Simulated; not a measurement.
Consider InSe in the beta-GaS type structure (space group P6_3/mmc, No. 194; a = 4.0320 Å, c = 16.7626 Å; layered, stacked along the Cartesian z axis).

Calculations: PBE-D3(BJ), spin-orbit coupling left out, earlier PAW set.

Base values:

| Item | Value |
|---|---|
| Valley order | Γ 0.37 eV; M (1/2, 0, 0) 1.12 eV; K (1/3, 1/3, 0) 1.51 eV |

Modification: every lattice vector is stretched by 5.62 %, atoms relaxed at fixed cell.

Problem. What does the calculation give for the energy relative to the base after the change?

Solution. The energy increases by 56 meV/atom.

Problem. Estimate the effect on the valley order.

Solution. The valley order (the lowest conduction-band minima on the path, energy above the VBM, named in the base's zone) becomes Γ 0.01 eV; M (1/2, 0, 0) 1.25 eV (base: Γ 0.37 eV; M (1/2, 0, 0) 1.12 eV; K (1/3, 1/3, 0) 1.51 eV).

The levels and masses belong to the bands next to the band gap. The cells carry an imposed strain or load. Whether these cells are dynamically stable was not tested. All final runs are without spin polarisation.
